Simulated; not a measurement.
Base system: GaN in the zinc blende structure (space group F-43m, No. 216).

```xyz
2
Lattice="0.0000 2.2743 2.2743 2.2743 0.0000 2.2743 2.2743 2.2743 0.0000" Properties=species:S:1:pos:R:3 pbc="T T T"
Ga     0.0000     0.0000     0.0000
N      1.1371     1.1371     1.1371
```

Cartesian axes are those of the cell as printed.

Level of theory: PBE, no SOC.

Base values:

| Item | Value |
|---|---|
| Band gap | 1.54 eV |

Modification: biaxial strain −2.50 %, plane normal [001], relaxed out of plane (Cartesian); in-plane vectors clamped, the third vector and the atoms free.

Q: What happens to the band gap and ratio −ε⊥/ε∥?

A: The band gap goes up by 0.07 eV, from 1.54 eV to 1.61 eV; the ratio −ε⊥/ε∥ is 1.00.

Gaps are read on the SCF mesh and a high-symmetry path. Whether these cells are dynamically stable was not tested. This is not the structure that GaN has at room temperature and ambient pressure.
